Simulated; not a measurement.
A run: ZrO2 with a change (x(Hf) = 0.25, 12 atoms, Cmmm); PBEsol, without spin-orbit coupling.

Input:

Input:
```yaml
crystal:
  lattice:
    - [3.5772840364, -5.0590008922, 0]
    - [3.5772840364, 5.0590008922, 0]
    - [0, 0, 3.5771900857]
  atoms:
    - { symbol: Zr, position: [0, 0.5, 0] }
    - { symbol: Zr, position: [0.5, 0.5, 0.5] }
    - { symbol: Hf, position: [0, 0, 0.5] }
    - { symbol: Zr, position: [0.5, 0, 0] }
    - { symbol: O, position: [0.124394494, 0.3738192656, 0.5] }
    - { symbol: O, position: [0.6251593166, 0.3748406834, 0] }
    - { symbol: O, position: [0.1242682805, 0.8757317195, 0] }
    - { symbol: O, position: [0.6261807344, 0.875605506, 0.5] }
    - { symbol: O, position: [0.3738192656, 0.124394494, 0.5] }
    - { symbol: O, position: [0.8757317195, 0.1242682805, 0] }
    - { symbol: O, position: [0.3748406834, 0.6251593166, 0] }
    - { symbol: O, position: [0.875605506, 0.6261807344, 0.5] }
basis: { ecutwfc: 420, ecutrho_ratio: 4, xc_grid: 2, fft_grid_basis: typed }
kpoints: { mp_grid: { grid: [6, 6, 9] } }
hamiltonian:
  xc: pbesol
  dispersion: none
  pseudopotentials: { kind: paw }
scf: { occupations: { method: fermi_dirac, width: 0.05 }, convergence: { dr2_threshold: 0.0000000012 } }
output: { forces: true, stress: true }
checkpoint: { write: state.ck, write_every: 1000 }
```

Output (explanatory and most iteration lines left out):

```
Pseudopotential: Zr, paw, valence charge 12
Pseudopotential: Hf, paw, valence charge 26
Pseudopotential: O, paw, valence charge 6
Crystal: 12 atoms, lattice volume = 129.476 Å³
Basis set: ecut = 420 eV, 2501 PW (Γ), exchange–correlation on 90×90×48 points (8 copies of the dense FFT grid, shifted against one another)
Bands: 67, of which v1, the nominal top of the filled ones, is band 55 counted from 1 (54 counted from 0)
Symmetry: 8 space group operations
Space group: Cmmm (ITA 65), of the structure as read, at distance tolerance 5.1e-5 Å
k-points: 65 of 324
Functional: x = pbesol(κ = 0.804, μ = 0.12345679012345678), c = pbesol(β = 0.046)
SCF iter   1: F=—  HF=-32492.031454 eV  |F-HF|=—  |Δ(HF+E_count)|=         —  Δρ=1.68e-2  dr2=2.93e-1  ethr=1.77e-3  ⟨swp⟩=5.9  Hψ=15091  notcnv=0
SCF iter   2: F=—  HF=-32491.958367 eV  |F-HF|=—  |Δ(HF+E_count)|=   7.31e-2  Δρ=3.34e-3  dr2=9.04e-3  ethr=2.66e-4  ⟨swp⟩=2.0  Hψ=7992  notcnv=0  defer=260
SCF 1 converged in 11 iterations: F = -32491.956631 eV  dr2 = 4.29e-11
SCF converged after 11 iterations
Free energy (F): -32491.956631 eV
Internal energy: -32491.956631 eV  (E = F + TS)
E sigma→0 (E₀):  -32491.956631 eV
Fermi energy:    14.952585 eV
--- Forces (eV/Å), atoms counted from 1 ---
  atom   1  Zr    -0.00000000    -0.00000000     0.00000000
  atom   2  Zr    -0.00000000     0.00000000     0.00000000
  atom   3  Hf     0.00000000    -0.00000000     0.00000000
  atom   4  Zr    -0.00000000    -0.00000000     0.00000000
  atom   5  O     -0.00003212    -0.00000494    -0.00000000
  atom   6  O     -0.00000000    -0.00003487    -0.00000000
  atom   7  O     -0.00000000    -0.00007587    -0.00000000
  atom   8  O      0.00003212    -0.00000494    -0.00000000
  atom   9  O     -0.00003212     0.00000494     0.00000000
  atom  10  O      0.00000000     0.00007587     0.00000000
  atom  11  O      0.00000000     0.00003487     0.00000000
  atom  12  O      0.00003212     0.00000494     0.00000000
--- Stress (GPa, compression-positive) ---
        0.002095       0.000000      -0.000000
        0.000000      -0.000822      -0.000000
       -0.000000      -0.000000       0.000310
  P = ⅓ Tr σ = 0.0005 GPa (0.005 kbar)
```

Each cell is one ordered arrangement of few atoms, which overstates ordering effects compared with a random alloy. With Hf present, leaving out spin-orbit coupling can change the band edges. Stability against distortions was not tested. The cell was made from ZrO2 by this change: x(Hf) = 0.25, 12 atoms, Cmmm.
